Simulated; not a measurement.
## CsCl-type CsCl: zone-centre LO phonon frequency by level of theory

No measured value is used here.

Problem. Put these levels in order of the zone-centre LO phonon frequency that they give for CsCl-type CsCl, smallest first: LDA, PBE, r²SCAN.

Solution. PBE (143 cm⁻¹), r²SCAN (157 cm⁻¹), LDA (169 cm⁻¹)

Unless a cell is named, each level is at its own relaxed cell (LDA 31.28, PBE 37.19, r²SCAN 35.48 Å³/atom).

Each level is taken at its own relaxed cell. Cutoffs differ between the levels. The program's density-functional and Hartree–Fock values are scalar-relativistic unless marked +SOC, with PAW data made under PBE.
